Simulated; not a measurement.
A set of cells, compared by their band gap.

Cell A: Al2O3 (corundum, R-3c), 10 atoms in the cell, k-point mesh 8×8×8 on the run's own vectors.
```yaml
crystal:
  lattice:
    - [-2.40428, 4.16434, 0.00000]
    - [-4.80856, 0.00000, 0.00000]
    - [-2.40428, 1.38811, 4.37496]
  atoms:
    - { symbol: Al, position: [0.85212, 0.85212, 0.44363] }
    - { symbol: Al, position: [0.14788, 0.14788, 0.55637] }
    - { symbol: Al, position: [0.64788, 0.64788, 0.05637] }
    - { symbol: Al, position: [0.35212, 0.35212, 0.94363] }
    - { symbol: O, position: [0.75000, 0.05617, 0.75000] }
    - { symbol: O, position: [0.25000, 0.94383, 0.25000] }
    - { symbol: O, position: [0.44383, 0.75000, 0.75000] }
    - { symbol: O, position: [0.55617, 0.25000, 0.25000] }
    - { symbol: O, position: [0.05617, 0.44383, 0.75000] }
    - { symbol: O, position: [0.94383, 0.55617, 0.25000] }
```

Cell B: Ga2O3 (corundum, R-3c), 10 atoms in the cell, k-point mesh 8×8×8 on the run's own vectors.
```
CELL_PARAMETERS angstrom
     -2.52883     4.38007     0.00000
     -5.05766     0.00000     0.00000
     -2.52883     1.46002     4.54083
ATOMIC_POSITIONS crystal
  Ga 0.14416 0.14416 0.56752
  Ga 0.85584 0.85584 0.43248
  Ga 0.35584 0.35584 0.93248
  Ga 0.64416 0.64416 0.06752
  O  0.94688 0.25000 0.25000
  O  0.05312 0.75000 0.75000
  O  0.55312 0.94688 0.25000
  O  0.44688 0.05312 0.75000
  O  0.25000 0.55312 0.25000
  O  0.75000 0.44688 0.75000
```

Cell C: Ga2O3 (C2/m), 10 atoms in the cell, k-point mesh 12×6×12 on the run's own vectors.
```xyz
10
Lattice="0.0000 3.0832 0.0000 -1.3979 0.0000 5.7086 6.2274 -1.5416 0.0064" Properties=species:S:1:pos:R:3 pbc="T T T"
Ga     3.2948     0.0000     3.9192
Ga     1.5348     1.5416     1.7959
Ga     4.8206     1.5416     1.1770
Ga     0.0089     0.0000     4.5381
O     -0.9895     1.5416     4.2434
O      5.8191     0.0000     1.4716
O      3.4552     1.5416     2.4913
O      1.3744     0.0000     3.2238
O      1.8840     0.0000     0.6256
O      2.9456     1.5416     5.0894
```

Computed with an electronic-structure code (plane waves, PAW), the program's default PAW set, cutoff 420 eV, 500 eV for r2SCAN. The structures are at rest with PBE; other levels are single points on them. HSE06 runs on coarser k-point meshes, which give the PBE gaps of the finer ones within 0.03 eV. Neutral cells; Fermi-Dirac smearing of at most 0.05 eV in the solids, energies taken to zero width. The lattices are those relaxed with PBE, so at other levels the solids can be strained, which adds to the spread. No structure search was made; lower ones may exist. The runs are scalar-relativistic, without spin-orbit coupling. A dispersion term ran beside these levels; it doesn't touch the electrons. Gaps are highest filled to lowest empty Kohn-Sham level on the run's k-point mesh, states of defects and surfaces included; edges off the mesh make the true gap smaller, and under 0.08 eV counts as none.

### Question
Predict the band gap (eV) of each cell with r2SCAN.

### Answer
| system | r2SCAN |
|---|---|
| A | 6.74 (direct) |
| B | 3.09 (indirect) |
| C | 2.65 (indirect) |

With r2SCAN the value is lowest for C and highest for A.

### Question
And at the other levels?

### Answer
```csv
system,PBE,HSE06
A,5.85 (direct),7.69
B,2.42 (indirect),4.13
C,2.01 (indirect),3.80
```

With PBE the value is lowest for C and highest for A. With HSE06 the value is lowest for C and highest for A.

The program is an electronic-structure code.
